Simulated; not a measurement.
**YN with two functionals, Y → Rb**

Take YN in the rock salt structure (space group Fm-3m, No. 225; a = 4.906 Å) as the base.

(Cell as relaxed with PBE.)

Levels (PAW): PBE (420 eV, no SOC); PBEsol (420 eV, no spin-orbit coupling).

Each level relaxes its own structure.

| base | PBE | PBEsol |
|---|---|---|
| volume per atom | 14.76 Å³ | 14.31 Å³ |
| lattice parameter a | 4.906 Å | 4.856 Å |
| band gap | 0.21 eV | 0.08 eV |

Now apply this change: Rb takes the place of Y on all its sites, then cell and atoms are relaxed.

```json
[
 {"quantity": "shortest interatomic distance", "PBE": "3.048 Å", "PBEsol": "[?]"},
 {"quantity": "largest site moment", "PBE": "1.86 μB", "PBEsol": "[?]"}
]
```

Question: Given the PBE results, estimate those of PBEsol.

Answer: 
- shortest interatomic distance, PBEsol: 2.956 Å
- largest site moment, PBEsol: 1.84 μB

PBE's shortest interatomic distance lies 0.0926 Å above PBEsol's (3.1 %). Neither level is exact; PBEsol is the comparison here, not a measurement.

The magnetic state is the one reached from the starting moments; the real material's order can differ, and small cells can't hold many antiferromagnetic ones. Whether these cells are dynamically stable was not tested. As relaxed here, RbN is a hypothetical phase, not in the database extracts checked. A zero or small gap of YN can be the functional's error rather than a property of the material.
